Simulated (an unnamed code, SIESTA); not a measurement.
## One structure in several programs: LaMg₂ (C2/m, 6 atoms in the cell)

Self-consistent single point.

```xyz
6
Lattice="6.2105 -1.7173 0.0000 6.2105 1.7173 0.0000 -2.0094 0.0000 7.8227" Properties=species:S:1:pos:R:3 pbc="T T T"
La     3.5168     0.0000     3.5554
La     6.8948     0.0000     4.2673
Mg     8.2767     0.0000     0.8937
Mg     2.1349     0.0000     6.9290
Mg    11.7843     0.0000     1.4112
Mg    -1.3728     0.0000     6.4115
```

Shared settings, as the unnamed code writes them: kpoints.mp_grid.grid = 5 5 2; magnetization.spin_orbit = true; scf.occupations.method = fermi_dirac; scf.occupations.width = 0.1 eV. Potentials and cutoffs stand in the table.

```json
[
 {"code": "SIESTA", "model": "GGA PBEsol with spin-orbit coupling, numerical atomic orbitals DZP, PseudoDojo PBEsol fully relativistic norm-conserving potentials (rewritten from UPF to PSML)", "pressure (GPa)": "–", "largest force (eV/Å)": "0.126", "cutoff": "grid 300 Ry"},
 {"code": "unnamed code", "model": "PBEsol with spin-orbit coupling, PAW files made with PBE", "pressure (GPa)": "-1.15", "largest force (eV/Å)": "0.172", "cutoff": "420 eV"}
]
```

Size of the force on each atom (eV/Å): Sizes of forces hide their directions: on both La atoms, the forces from SIESTA and unnamed-code point in nearly opposite directions.

```
code      La1    La2    Mg3    Mg4    Mg5    Mg6
------  -----  -----  -----  -----  -----  -----
SIESTA  0.126  0.126  0.115  0.115  0.109  0.109
unnamed  0.172  0.172  0.070  0.070  0.109  0.109
```

A dash marks a value that a program does not give, or that is left out as unsure.

The size of the largest force agrees within 0.046 eV/Å, but as its direction is nearly reversed, the programs don't agree on the force itself.

SIESTA uses small atom-centred bases, whose incompleteness enters pressures, forces and empty levels differently from a plane-wave cutoff.

The shared mesh is coarse (it stands for a supercell whose shortest vector is 16 Å), so the values are not converged in it.

The starting cell comes from a database of computed structures (which also holds hypothetical and non-ambient phases and stackings), without a prior relaxation at this level.

Left out of this page: Elk (not drawn, or without a comparable value).

Keys are those of the unnamed code.
